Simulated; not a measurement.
The starting structures come from a database of crystals and need not be the phases stable at ambient conditions.

 Where the default PAW files enter, the runs use the earlier of the program's two default sets.

Crystal: TaCu$_{3}$Te$_{4}$ (P-43m, not sure to be the ambient phase, 8 atoms a cell, 26.5 Å³ an atom); both levels run on this one cell.

Complex bands along the normal of (001) by the program (plane waves, PAW, no spin-orbit coupling). r2SCAN gives a gap of 1.32 eV and a slowest mid-gap decay of 0.193 1/Å.

Question: What does PBE give on the same cell, and what does that do to the current through 2 nm?

Answer: Gap 1.16 eV, κ = 0.178 1/Å. The mid-gap transmission through 2 nm changes by exp(2 × 20 × (0.193 − 0.178)) = a factor of 1.8 against r2SCAN.

The program is a quantum-chemistry and plane-wave code.
